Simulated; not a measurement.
GaP under load (space group R3m), PBEsol with spin-orbit coupling, rigid bands. Condition of this run: uniaxial stress along [111] of -2 GPa (compression positive) (the target of the relaxation). Band gap 1.39 eV, N_c = 4.48e19 cm⁻³ and N_v = 1.19e19 cm⁻³ at 300 K, conductivity masses of 0.347 mₑ (electrons) and 0.436 mₑ (holes). Take k_BT = 0.02585 eV.

Task: What thermal injection velocity √(2k_BT/πm) limits a ballistic channel?

Result: 9.13e6 cm/s for electrons and 8.15e6 cm/s for holes, a ratio of √(m_h/m_e) = 1.12, for dilute carriers.

Task: Find the intrinsic carrier density and the intrinsic Fermi level.

Result: n_i = √(N_c N_v) exp(−E_g/2k_BT) = 2.31e19 × exp(−26.88) = 4.9e7 cm⁻³. The level lies (k_BT/2) ln(N_v/N_c) = -17 meV from mid-gap (positive towards the conduction band). Each 0.1 eV added to the gap lowers n_i by a factor of 6.9. PBEsol puts the gap of GaP far too low, so the n_i of real GaP is many orders of magnitude smaller than this.

Task: A film of it is 8 nm thick. Estimate the confinement energies in an infinite well.

Result: ħ²π²/(2m t²) = 0.376 eV·nm²/(m/mₑ × t²) gives 16.9 meV for electrons and 13.5 meV for holes, so the gap would widen to about 1.42 eV. Finite barriers and nonparabolic bands lower this, and with several valleys or bands the heaviest mass along the normal sets the lowest level, not this average.

Rigid bands with the computed gap; masses take one relaxation time for all states.
